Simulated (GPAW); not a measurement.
Input and output of a self-consistent single point for NaCuO₂ (C2/m, 4 atoms in the cell) (GPAW).

Method of the run: LDA (Perdew-Wang 92), GPAW PAW datasets LDA (gpaw-data 1.0.1) (plane waves; GPAW).

```
CELL_PARAMETERS angstrom
      3.15652    -1.36064     0.00000
      3.15652     1.36064     0.00000
     -3.04976     0.00000     5.18794
ATOMIC_POSITIONS crystal
  Na 0.00000 0.00000 0.50000
  Cu 0.00000 0.00000 0.00000
  O  0.56904 0.56904 0.22804
  O  0.43096 0.43096 0.77196
```

Reference input (self-consistent single point, DFT PBEsol, plane waves, GPAW PAW datasets PBEsol (made by gpaw-setup)): mode = pw; ecut = 950 eV; xc = PBEsol; kpts = 11 11 5; mesh shift (steps) = 0 0 0; occupations.name = fermi-dirac; occupations.width = 0.01 eV; nbands = -6; convergence.density = 1e-05 e/electron; convergence.energy = 1e-05 eV/electron; convergence.bands = -4; symmetry.symmorphic = false. This run's input differs from it in these lines:

```diff
@@ -15,3 +15,3 @@
 calc = GPAW(mode={'name': 'pw', 'ecut': 950},
-            xc='PBEsol',
+            xc='LDA',
             kpts=(11, 11, 5),
```

Its files differ too (potentials: GPAW PAW datasets LDA (gpaw-data 1.0.1)).

Output (repeated stretches shortened):

```
     iter     time        total  log10-change:
                         energy   eigst   dens
iter:   1 --:--:--   -30.241713   +0.51
iter:   2 --:--:--   -26.547621   -0.93  -1.09
iter:   3 --:--:--   -22.440320   -0.16  -1.16
iter:   4 --:--:--   -22.436591   -1.83  -1.43
iter:   5 --:--:--   -23.018376   -1.02  -1.42
   [... 6 lines left out ...]
iter:  12 --:--:--   -22.051720   -4.36  -2.92
iter:  13 --:--:--   -22.051326   -4.97  -3.09
iter:  14 --:--:--   -22.051029   -4.67  -3.16
iter:  15 --:--:--   -22.050932   -5.15  -3.23
iter:  16 --:--:--   -22.050914c  -6.17  -3.29
iter:  17 --:--:--   -22.050853c  -5.66  -3.33
iter:  18 --:--:--   -22.050853c  -6.85  -3.70
iter:  19 --:--:--   -22.050846c  -6.01  -3.73
iter:  20 --:--:--   -22.050843c  -6.86  -4.00
iter:  21 --:--:--   -22.050841c  -6.49  -4.23
iter:  22 --:--:--   -22.050841c  -7.80c -4.36
iter:  23 --:--:--   -22.050840c  -8.26c -4.41
iter:  24 --:--:--   -22.050840c  -8.16c -4.64
iter:  25 --:--:--   -22.050840c  -8.80c -4.75
iter:  26 --:--:--   -22.050840c  -8.35c -4.76
iter:  27 --:--:--   -22.050840c  -9.36c -5.00c
Converged after 27 iterations.

Dipole moment: (-0.000000, -0.000000, -0.000000) |e|*Ang

Energy contributions relative to reference atoms: (reference = -53405.621728)

Kinetic:         +2.573908
Potential:       -5.885937
External:        +0.000000
XC:             -19.261580
Entropy (-ST):   -0.000000
Local:           +0.522769
SIC:             +0.000000
--------------------------
Free energy:    -22.050840
Extrapolated:   -22.050840

Showing only first 2 kpts
 Kpt  Band  Eigenvalues  Occupancy
  0    13      1.62144    2.00000
  0    14      2.63996    2.00000
  0    15      4.53631    0.00000
  0    16      6.78536    0.00000

  1    13      1.33115    2.00000
  1    14      2.67835    2.00000
  1    15      4.57299    0.00000
  1    16      7.18414    0.00000

Fermi level: 2.90144

Gap: 0.424 eV
Transition (v -> c):
   [... lines left out ...]
Direct gap: 0.911 eV
   [... lines left out ...]
Energy (eV): -22.05084

Forces in eV/Ang:
  0 Na    0.00000    0.00000    0.00000
  1 Cu    0.00000    0.00000    0.00000
  2 O     0.01387    0.00000    0.01010
  3 O    -0.01387    0.00000   -0.01010

Stress tensor:
     0.005633     0.000000     0.000748
     0.000000     0.003685     0.000000
     0.000748     0.000000     0.011991
Stress (GPa, Voigt): [0.9026 0.5903 1.9211 0.     0.1198 0.    ]
```

The run converged in 27 iterations. GPAW prints stress with tension positive. Against the reference run the largest force goes from 0.380 to 0.017 eV/Å and the gap on the mesh goes from 0.490 to 0.424 eV.

At such cutoffs GPAW's stress carries a finite-basis (Pulay) error, which enters relaxed cells too; its log prints stress with tension positive.

The starting cell comes from a database of computed structures (which also holds hypothetical and non-ambient phases and stackings), without a prior relaxation at this level. Its lattice was rescaled by a random factor within 2.5 % of one.

Cost on one core of a shared machine: roughly 5 min.
